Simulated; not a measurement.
**Ag under a change: H interstitial (started 2.05 Å from the nearest host atom)**

The parent structure is a 12-atom supercell of Ag in the fcc (Cu type) structure (space group Fm-3m, No. 225; a = 4.105 Å) at its relaxed geometry.

One thing is altered: a neutral H interstitial (started 2.05 Å from the nearest host atom), atoms relaxed at fixed cell, starting from a slightly rattled geometry.

All numbers come from r2SCAN (PAW; 500 eV plane waves; no spin-orbit coupling). Γ-centred 7×5×7 mesh, Fermi–Dirac width 0.05 eV.

The pressure goes from zero to 1.5 GPa and the largest displacement of a host atom from its site in the perfect cell amounts to 0.04 Å. The final site of the added atom amounts to 6 Ag at 2.08–2.10 Å (octahedral).

Final structure:

```
Ag12H
1.0
    0.00000     4.10519     4.10519
    4.10519    -4.10519     4.10519
    4.10519     4.10519     0.00000
Ag H
12 1
Direct
  0.00279   0.00082   0.99777
  0.00262   0.00092   0.49785
  0.17215   0.33160   0.16754
  0.17232   0.33154   0.65870
  0.33581   0.66940   0.33121
  0.34195   0.66998   0.82829
  0.50267   0.00085   0.99779
  0.50257   0.00083   0.49780
  0.66342   0.33149   0.16740
  0.66928   0.33225   0.66461
  0.83297   0.67015   0.33698
  0.83310   0.67010   0.82815
  0.00010   0.50141   0.99853
```

In so small a cell the defect repeats every few ångströms: this is an ordered compound, not a dilute defect. The final runs are not spin-polarised. The defect cell is not spin-polarised.
